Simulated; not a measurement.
Take CdGeAs2 in the chalcopyrite structure (space group I-42d, No. 122) as the base.

```
CELL_PARAMETERS angstrom
     -3.02384     3.02384     5.74418
      3.02384    -3.02384     5.74418
      3.02384     3.02384    -5.74418
ATOMIC_POSITIONS crystal
  Cd 0.00000 0.00000 0.00000
  Cd 0.75000 0.25000 0.50000
  Ge 0.50000 0.50000 0.00000
  Ge 0.25000 0.75000 0.50000
  As 0.87500 0.84828 0.47328
  As 0.15172 0.62500 0.02672
  As 0.37500 0.40172 0.52672
  As 0.59828 0.12500 0.97328
```

Cartesian axes are those of the cell as printed.

Level of theory: PBE, without spin-orbit coupling.

The change: every lattice vector is shortened by 2.25 %; the atoms relax in the strained cell.

Q: Predict the stress tensor and what it implies for the stiffness.

A: Stress of the strained cell less that of the base (GPa, compression positive):
```
   4.28    0.00    0.00
   0.00    4.28    0.00
   0.00    0.00    4.09
```

Then B = −ΔP/(ΔV/V₀) with ΔV/V₀ = -0.0660 gives secant stiffness values (nonlinear terms included at this strain): B (at held cell shape, above the free-shape value) ≈ 64 GPa.

As a check, the harmonic strain energy −½ V₀ Δσ:ε is 23 meV/atom; the computed energy rise is 21 meV/atom.

No phonon test of stability was made.
